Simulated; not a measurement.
Levels about the gap of amorphous Zr20O41Sr (62 atoms in a cell of 805 Å³, 5.30 g/cm³; zone centre alone, so wide bands show as single levels with stretches between that a denser mesh fills), at the geometry that PBE relaxed, where it gives 0.3 GPa on a denser mesh. The participation number counts the atoms over which a state spreads; weights are charges in smoothed Voronoi cells. The levels come from a single point, so bond lengths are those of that geometry. Method of the levels: PBE, scalar-relativistic without spin-orbit coupling. Sampling: the zone centre alone; Fermi-Dirac width 0.02 eV; no spin polarisation. At PBE the levels at the filled edge of the gap are localised (band-tail or defect states).

The cell was made by melting and quenching with the CHGNet potential and then relaxed with DFT. O atoms were pushed apart under 1.9 Å during the dynamics, to hinder bonds among them. The hot cell started wider than the set density and was brought back towards it in steps. It is the lowest in DFT energy of 2 quenches. It is a model cell: composition and starting density were chosen by hand, and all elements were melted together. No dispersion term was used. Its density started from a set value of 5.29 and ended at 5.30 g/cm³. Cooling (nominally 450 K/ps over its main leg) ran many orders faster than in experiment, which tends to leave more defects and strain. Values belong to this one cell and scatter from quench to quench. The volume was held where the preparation left it and the shape relaxed, at a PBE pressure of 0.3 GPa.

```json
[
 {"E - E(highest filled), eV": "-0.46", "filling": "filled", "participation number": "25.3", "largest on": "O, 4 neighbours", "weight O": "0.93", "weight Zr": "0.07", "weight Sr": "0.00"},
 {"E - E(highest filled), eV": "-0.44", "filling": "filled", "participation number": "24.3", "largest on": "O, 2 neighbours", "weight O": "0.93", "weight Zr": "0.07", "weight Sr": "0.00"},
 {"E - E(highest filled), eV": "-0.31", "filling": "filled", "participation number": "16.6", "largest on": "O, 4 neighbours", "weight O": "0.94", "weight Zr": "0.05", "weight Sr": "0.00"},
 {"E - E(highest filled), eV": "-0.26", "filling": "filled", "participation number": "16.7", "largest on": "O, 3 neighbours", "weight O": "0.95", "weight Zr": "0.05", "weight Sr": "0.00"},
 {"E - E(highest filled), eV": "-0.19", "filling": "filled", "participation number": "8.2", "largest on": "O, 2 neighbours", "weight O": "0.94", "weight Zr": "0.05", "weight Sr": "0.00"},
 {"E - E(highest filled), eV": "-0.12", "filling": "filled", "participation number": "15.6", "largest on": "O, 2 neighbours", "weight O": "0.94", "weight Zr": "0.06", "weight Sr": "0.00"},
 {"E - E(highest filled), eV": "0.00", "filling": "filled", "participation number": "7.4", "largest on": "O, 3 neighbours", "weight O": "0.95", "weight Zr": "0.05", "weight Sr": "0.00"},
 {"E - E(highest filled), eV": "3.61", "filling": "empty", "participation number": "19.8", "largest on": "Zr, 6 neighbours", "weight O": "0.36", "weight Zr": "0.63", "weight Sr": "0.00"},
 {"E - E(highest filled), eV": "3.69", "filling": "empty", "participation number": "23.7", "largest on": "Zr, 5 neighbours", "weight O": "0.34", "weight Zr": "0.65", "weight Sr": "0.01"},
 {"E - E(highest filled), eV": "3.80", "filling": "empty", "participation number": "23.4", "largest on": "Zr, 8 neighbours", "weight O": "0.36", "weight Zr": "0.64", "weight Sr": "0.01"},
 {"E - E(highest filled), eV": "3.89", "filling": "empty", "participation number": "15.1", "largest on": "Zr, 6 neighbours", "weight O": "0.33", "weight Zr": "0.66", "weight Sr": "0.00"},
 {"E - E(highest filled), eV": "3.93", "filling": "empty", "participation number": "23.6", "largest on": "Zr, 6 neighbours", "weight O": "0.34", "weight Zr": "0.66", "weight Sr": "0.00"},
 {"E - E(highest filled), eV": "3.97", "filling": "empty", "participation number": "16.2", "largest on": "Zr, 5 neighbours", "weight O": "0.31", "weight Zr": "0.68", "weight Sr": "0.01"},
 {"E - E(highest filled), eV": "4.04", "filling": "empty", "participation number": "24.1", "largest on": "Zr, 7 neighbours", "weight O": "0.36", "weight Zr": "0.64", "weight Sr": "0.00"}
]
```

Most localised among these is the filled level at +0.00 eV, on a O atom, which has 3 neighbours (Zr 2.02 Å, Zr 2.08 Å, Zr 2.46 Å).
